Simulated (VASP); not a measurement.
# ZnSe: energy against strain

ZnSe (zinc blende, F-43m, 21.630 Å³/atom and stress up to 0.15 GPa in the relaxed cell, cube axes along x, y and z) under an equal strain ε along x and y, with z held. LDA in VASP (plane waves, PAW), 480 eV, 10×10×10 Γ-centred mesh, Gaussian smearing 0.05 eV; ions are relaxed, or left where forces stay under 0.02 eV/Å, within the symmetry of each cell. Against the start cell, which lies near the measured one, the relaxed cell differs by -5.1 % in volume; the values below rest on it.

Here s stands for strain and y for E less E0.

| strain (%) | E less E0 (meV/atom) |
|---|---|
| -1.50 | 5.69 |
| -1.00 | 2.67 |
| -0.50 | 0.79 |
| 0.00 | 0.00 |
| 0.50 | 0.28 |
| 1.00 | 1.58 |
| 1.50 | 3.87 |
| 3.00 | ? |

Task: Using a parabola, estimate the missing y at s = 3.00 from the other rows, showing the fit.

Result: Least squares gives y = 0.002 - 0.5821·s + 2.1233·s². Residuals (row less fit): 0.037, -0.037, -0.034, -0.002, 0.038, 0.037, -0.036; standard error 0.045 (degrees of freedom: 4). Twice the quadratic coefficient over the volume, 2 × 2.1233 meV × 10⁴ × 0.1602 / 21.630 Å³, is the elastic constants 2(C11 + C12) = 315 ± 3 GPa (± standard error of the fit, which holds the terms cut off). At the withheld row, y = 0.002 - 0.5821 × 3.0 + 2.1233 × 3.0² = 17.365 meV/atom. The calculation gives 16.31 meV/atom, 1.055 meV/atom below the prediction (6.5 % of the range of y with the withheld row included). The row lies outside the fitted rows, so this is an extrapolation. From the scatter of the fitted rows alone, a prediction at this place has a standard error of 0.172 meV/atom, so the miss is 6.1 times that.

A polynomial of degree 3 through the 12 other runs of the series gives 16.28 there, so most of the miss is curvature that the fit leaves out. Rows are the converged runs of the series near zero and its far end; series whose fitted rows scatter by over a few per cent of the range, as at a crossing or softening among them, aren't shown in this form, nor equations of state whose B0' disagrees with the runs' pressures. Most that stay on the fit to the last digits aren't either.
